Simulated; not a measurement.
Base system: InBi (space group P4/nmm, No. 129; a = 4.922 Å, c = 4.860 Å; relaxed with 0.1 eV smearing).

The values are results of PBE-D3(BJ) (plane waves to 420 eV, PAW, no spin-orbit coupling), earlier PAW set, not measurements.

For the base:

| Quantity | Result |
|---|---|
| Pressure | 0.0 GPa |
| Band gap | zero |

Perturbation: the cell is scaled by 0.9731 in all directions, atoms relaxed at fixed cell.

**Question.** Predict the new pressure.

**Answer.** The pressure (mean of the normal stresses, compression positive) goes from zero to 4.2 GPa.

**Question.** What does the calculation give for the energy relative to the base after the change?

**Answer.** The energy goes up by 28 meV/atom.

**Question.** What happens to the largest internal atomic displacement?

**Answer.** The largest internal atomic displacement comes out as 0.074 Å.

**Question.** How does this affect the band gap?

**Answer.** The band gap remains zero.

The cells carry an imposed strain or load. Stability against distortions was not tested.

The program is a first-principles code.
